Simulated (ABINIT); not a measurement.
ABINIT run on ZrSe2 (P-3m1, 3 atoms in the cell): self-consistent single point.

Level of theory: PBE, norm-conserving pseudopotentials (PseudoDojo nc-sr-05 PBE standard) (plane waves; ABINIT).

The change in words: lattice scaled by 0.98. Reference geometry:
```yaml
crystal:
  lattice:
    - [3.74293, 0.00000, 0.00000]
    - [-1.87146, 3.24147, 0.00000]
    - [0.00000, 0.00000, 6.28535]
  atoms:
    - { symbol: Zr, position: [0.00000, 0.00000, 0.00000] }
    - { symbol: Se, position: [0.66667, 0.33333, 0.75588] }
    - { symbol: Se, position: [0.33333, 0.66667, 0.24412] }
```

Reference input (self-consistent single point, DFT, PBE, plane waves, norm-conserving pseudopotentials (PseudoDojo nc-sr-05 PBE standard)): pseudos = [Zr.upf, Se.upf]; ecut = 43 Ha; ixc = 11; occopt = 3; tsmear = 0.00183747 Ha; ngkpt = 8 8 4; nshiftk = 1; shiftk = 0 0 0; potentials = PseudoDojo nc-sr-05 PBE standard; nband = 29; kptopt = 1; nstep = 100. This run's input differs from it in these lines:

```diff
@@ -5,5 +5,5 @@
 rprim
-         7.0731131878   -0.0000001356    0.0000000000
-        -3.5365564765    6.1254957723    0.0000000000
-         0.0000000000    0.0000000000   11.8775938769
+         6.9316510480    0.0000001354    0.0000000000
+        -3.4658256413    6.0029858300    0.0000000000
+         0.0000000000    0.0000000000   11.6400420749
 natom 3
```

Output (repeated stretches shortened):

```
--- !BeginCycle
solver: {iscf: 7, nstep: 100, nline: 4, wfoptalg: 0, }
tolerances: {tolvrs: 1.00E-10, }
...

     iter   Etot(hartree)      deltaE(h)  residm     vres2
 ETOT  1  -291.97772506474    -2.920E+02 1.816E+00 2.097E+02
 ETOT  2  -293.22871443006    -1.251E+00 5.015E-02 2.296E+01
 ETOT  3  -293.22919033512    -4.759E-04 1.820E-02 4.048E+01
 ETOT  4  -293.23098599976    -1.796E-03 1.346E-02 1.212E-01
 ETOT  5  -293.23099367324    -7.673E-06 5.184E-03 1.282E-01
   [... 3 lines left out ...]
 ETOT  9  -293.23100053597    -4.733E-09 2.957E-04 1.538E-06
 ETOT 10  -293.23100053614    -1.671E-10 1.619E-04 2.224E-08
 ETOT 11  -293.23100053613     2.899E-12 6.348E-05 4.341E-09
 ETOT 12  -293.23100053613     5.059E-12 5.862E-05 9.544E-11
 At SCF step   12       vres2   =  9.54E-11 < tolvrs=  1.00E-10 =>converged.

 Cartesian components of stress tensor (hartree/bohr^3)
  sigma(1 1)= -3.89763142E-04  sigma(3 2)=  0.00000000E+00
  sigma(2 2)= -3.89763141E-04  sigma(3 1)=  0.00000000E+00
  sigma(3 3)= -3.92300981E-04  sigma(2 1)=  9.50969620E-14

 ----iterations are completed or convergence reached----

 reduced coordinates (array xred) for    3 atoms
       0.000000000000      0.000000000000      0.000000000000
       0.666666666667      0.333333333333      0.755880000000
       0.333333333333      0.666666666667      0.244120000000
 cartesian forces (eV/Angstrom) at end:
    1     -0.00000000000000    -0.00000000000000    -0.00000000000000
    2     -0.00000000000000    -0.00000000000000    -1.54446934342175
   [... lines left out ...]
 Fermi (or HOMO) energy (hartree) =   0.21857   Average Vxc (hartree)=  -0.37887
   [... lines left out ...]
total_energy        : -2.93231000536128E+02
total_energy_eV     : -7.97922131524045E+03
band_energy         : -3.79034563283670E+01
...

-Cartesian components of stress tensor (GPa)         [Pressure=  1.1492E+01 GPa]
- sigma(1 1)= -1.14672256E+01  sigma(3 2)=  0.00000000E+00
- sigma(2 2)= -1.14672256E+01  sigma(3 1)=  0.00000000E+00
- sigma(3 3)= -1.15418914E+01  sigma(2 1)=  2.79784875E-09

 Calculation completed.
```

The run converged in 12 iterations. Against the reference run the free energy goes up by 76.3 meV/atom, the pressure goes from 5.14 to 11.49 GPa and the largest force goes from 0.740 to 1.544 eV/Å.

The starting cell comes from a database of computed structures (which also holds hypothetical and non-ambient phases and stackings), without a prior relaxation at this level. Its lattice was rescaled by a random factor within 2.5 % of one. For this run, on top of that: lattice scaled by 0.98. With a pressure of about 11 GPa the cell is away from its equilibrium volume at this level. Forces in this geometry exceed 1 eV/Å.

Cost on one core of a shared machine: roughly 8 min.
